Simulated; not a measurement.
Start of a relaxation of ZrSe2 on ZnO-ML (ZrSe2 octahedral (1T); ZnO-ML a predicted or substrate-bound sheet, here free; layers strained to one cell):

```xyz
17
Lattice="6.5422 0.0000 0.0000 -3.2711 5.6657 0.0000 0.0000 0.0000 24.6100" Properties=species:S:1:pos:R:3 pbc="T T T"
Zn     0.0000     1.8886     9.0000
Zn    -1.6356     4.7214     9.0000
Zn     3.2711     1.8886     9.0000
Zn     1.6356     4.7214     9.0000
O      1.6356     0.9443     9.0000
O      0.0000     3.7772     9.0000
O      4.9067     0.9443     9.0000
O      3.2711     3.7772     9.0000
Se     4.3615     0.0000    12.4500
Se     4.3615     3.7772    12.4500
Se     1.0904     1.8886    12.4500
Zr     0.0000     0.0000    14.0300
Zr     0.0000     3.7772    14.0300
Zr     3.2711     1.8886    14.0300
Se     2.1807     3.7772    15.6100
Se     5.4519     1.8886    15.6100
Se    -1.0904     5.6657    15.6100
```

Computed with PBE+D3(BJ) (plane waves to 420 eV, PAW). Spin–orbit coupling is left out. Its k-point mesh 6×6×1, Fermi–Dirac width 0.01 eV. A dipole correction is on.

Held fixed: the whole cell; free forces relaxed under 0.012 eV/Å.

**Question.** What does it relax into, and how much energy is released?

**Answer.** The energy falls by 0.089 eV, and the end has space group P3, which the start had and the run cannot lower; the largest move of an atom within the cell is 0.240 Å (Zn4).

```xyz
17
Lattice="6.5422 0.0000 0.0000 -3.2711 5.6657 0.0000 0.0000 0.0000 24.6100" Properties=species:S:1:pos:R:3 pbc="T T T"
Zn     0.0207     1.8902     9.2394
Zn    -1.6445     4.7027     9.2394
Zn     3.2711     1.8886     9.1871
Zn     1.6238     4.7386     9.2394
O      1.6469     0.9253     9.1663
O      0.0000     3.7772     9.2232
O      4.9174     0.9636     9.1663
O      3.2491     3.7768     9.1663
Se     4.3608    -0.0059    12.2671
Se     4.3669     3.7796    12.2671
Se     1.0856     1.8921    12.2671
Zr     0.0000     0.0000    13.8444
Zr     0.0000     3.7772    13.8620
Zr     3.2711     1.8886    13.8410
Se     2.1863     3.7748    15.4314
Se     5.4471     1.8849    15.4314
Se    -1.0911     5.6717    15.4314
```
